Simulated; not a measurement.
Consider BAs (space group P6_422, No. 181; a = 3.4290 Å, c = 7.4031 Å; a hypothetical phase, not in the database extracts checked).

Perturbation: a negative pressure, −1 GPa.

Levels (PAW): PBEsol (420 eV, scalar-relativistic without spin-orbit coupling); PBEsol+SOC (420 eV, noncollinear with spin-orbit coupling).

The geometry is relaxed with PBEsol.

| Quantity | Value |
|---|---|
| PBEsol valence-band top at Γ | 0.00, -0.95, -1.25 eV |
| PBEsol smallest direct gap | 2.11 eV |
| PBEsol electron mass | 0.19 mₑ along c, 0.32 mₑ across (at M) |
| PBEsol band gap | 0.33 eV |

**Question.** What does PBEsol+SOC give at this geometry for the valence-band top at Γ, smallest direct gap, electron mass and band gap?

**Answer.** The valence-band top at Γ (three highest Kramers pairs, from the VBM) goes from 0.00, -0.95, -1.25 eV to 0.00, -0.95, -1.19 eV; the smallest direct gap is still 2.11 eV; the electron mass remains 0.19 mₑ along c, 0.32 mₑ across (at M); the band gap is still 0.33 eV.

Single points use the geometry relaxed with PBEsol. The spin-orbit shifts are approximate. Load acts through the strain it causes; cell and atoms are relaxed under it. Effective masses come from finite differences of ±0.01 Å⁻¹. Stability against distortions was not tested. The base started in P3_121 and relaxed to P6_422 at this level.
